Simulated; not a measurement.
BaZrO3 (Pm-3m): electron mass 0.561 mₑ, hole mass 2.07 mₑ, dielectric constants ε∞ = 4.91 and ε₀ = 71.0, effective LO phonon energy 62 meV (band masses from the program with PBE, rigid bands, cell and atoms relaxed with PBE; dielectric constants and zone-centre modes from LDA run with an electronic-structure code on its own relaxed cell).

Question: Estimate a shallow donor's binding energy, its radius and the Mott density in the hydrogenic model.

Answer: E_d = 13.606 eV × m/ε₀² = 1.51 meV and a = 0.0529 nm × ε₀/m = 6.70 nm; n^(1/3) a = 0.26 gives 5.9e16 cm⁻³. The orbit spans many cells, so the model is sensible.

Question: Bracket the exciton binding energy.

Answer: The reduced mass is 0.441 mₑ, which gives 1.19 meV with ε₀ and 249 meV with ε∞. The phonon energy lies between the two, so neither limit holds, and the model's value lies between them.

Isotropic masses (harmonic means over directions) and a parabolic band; the masses carry the functional's gap error.
